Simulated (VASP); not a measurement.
**ZnS: energy against strain**

ZnS (zinc blende, F-43m, 19.492 Å³/atom and stress up to 0.27 GPa in the relaxed cell, cube axes along x, y and z) under an equal strain ε along x and y, with z held. r2SCAN in VASP (plane waves, PAW), 480 eV, 10×10×10 Γ-centred mesh, Gaussian smearing 0.05 eV; ions are relaxed, or left where forces stay under 0.02 eV/Å, within the symmetry of each cell.

Here s stands for strain and y for E less E0.

```
strain (%)  E less E0 (meV/atom)
----------  --------------------
-3.00                          ?
-1.50                       5.88
-1.00                       2.80
-0.50                       0.86
0.00                        0.00
0.50                        0.17
1.00                        1.34
1.50                        3.49
```

### Question
Fit y against s with a parabola, and predict the withheld value at s = -3.00.

### Answer
Least squares gives y = -0.007 - 0.7700·s + 2.0838·s². Residuals (row less fit): 0.043, -0.047, -0.039, 0.007, 0.041, 0.033, -0.037; standard error 0.049 (degrees of freedom: 4). Twice the quadratic coefficient over the volume, 2 × 2.0838 meV × 10⁴ × 0.1602 / 19.492 Å³, is the elastic constants 2(C11 + C12) = 343 ± 4 GPa (± standard error of the fit, which holds the terms cut off). At the withheld row, y = -0.007 - 0.7700 × (-3.0) + 2.0838 × (-3.0)² = 21.057 meV/atom. The calculation gives 22.39 meV/atom, 1.333 meV/atom above the prediction (6.0 % of the range of y with the withheld value included). The row lies outside the fitted rows, so this is an extrapolation. From the scatter of the fitted rows alone, a prediction at this place has a standard error of 0.189 meV/atom, so the miss is 7.1 times that.

A polynomial of degree 3 through the 12 other runs of the series gives 22.30 there, so most of the miss is curvature that the fit leaves out. Rows are the converged runs of the series near zero and its far end; series whose fitted rows scatter by over a few per cent of the range, as at a crossing or softening among them, aren't shown in this form, nor equations of state whose B0' disagrees with the runs' pressures. Most that stay on the fit to the last digits aren't either.
